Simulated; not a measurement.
## (CdO)4/(ZnS)4 wurtzite (10-10) superlattice on CdO (CdO and ZnS held in this type, which need not be the stable form)

A (10-10) superlattice of 4 layers of CdO and 4 of ZnS (both in the wurtzite type), in-plane lattice that of CdO; the cell holds Cd8O8Zn8S8 (CdO and ZnS held in this type, which need not be the stable form).

Levels used, each named beside its values: PBE (plane waves to 420 eV, PAW); HSE06 (plane waves to 420 eV, PAW); HSE06 with spin-orbit coupling (plane waves to 420 eV, PAW). Geometries and values that name no level are of the first. Values not marked SOC have no spin–orbit coupling; PBE gaps are too small against experiment. Its k-point mesh 9×5×1, Fermi–Dirac width 0.01 eV. HSE06 ran on meshes of its own (5×3×1); its edges and gaps are taken over the mesh and over extra points off it, mostly where PBE has its edges.

| Property | Value |
|---|---|
| period | 26.70 Å |
| in-plane lattice vector | 3.670 Å |
| strain of bulk ZnS held on this lattice, in plane and along the normal | -4.57 and -8.06 %, then +5.69 % |
| PBE gap of the superlattice over the mesh and listed points off it | 0.08 eV |
| HSE06 gap of the superlattice over the mesh and listed points off it | 0.29 eV |
| HSE06+SOC gap of the superlattice over the mesh and listed points off it | 0.28 eV |

```
CELL_PARAMETERS angstrom
      3.66958     0.00000     0.00000
      0.00000     5.79774     0.00000
      0.00000     0.00000    26.70301
ATOMIC_POSITIONS crystal
  Cd 0.00000 0.01672 0.00557
  O  0.00000 0.39847 0.99620
  Cd 0.50000 0.51789 0.03701
  O  0.50000 0.90116 0.04435
  Cd 0.50000 0.01914 0.12318
  O  0.50000 0.40431 0.11670
  Cd 0.00000 0.51792 0.15700
  O  0.00000 0.90298 0.16225
  Cd 0.00000 0.01792 0.24158
  O  0.00000 0.40298 0.23633
  Cd 0.50000 0.51914 0.27540
  O  0.50000 0.90431 0.28188
  Cd 0.50000 0.01789 0.36157
  O  0.50000 0.40116 0.35423
  Cd 0.00000 0.51672 0.39301
  O  0.00000 0.89847 0.40238
  Zn 0.00000 0.96525 0.47499
  S  0.00000 0.36243 0.48083
  Zn 0.50000 0.47111 0.52706
  S  0.50000 0.86518 0.52433
  Zn 0.50000 0.96831 0.60899
  S  0.50000 0.36303 0.61059
  Zn 0.00000 0.46990 0.65747
  S  0.00000 0.86420 0.65689
  Zn 0.00000 0.96990 0.74111
  S  0.00000 0.36420 0.74169
  Zn 0.50000 0.46831 0.78959
  S  0.50000 0.86303 0.78799
  Zn 0.50000 0.97111 0.87152
  S  0.50000 0.36518 0.87425
  Zn 0.00000 0.46525 0.92359
  S  0.00000 0.86243 0.91775
```
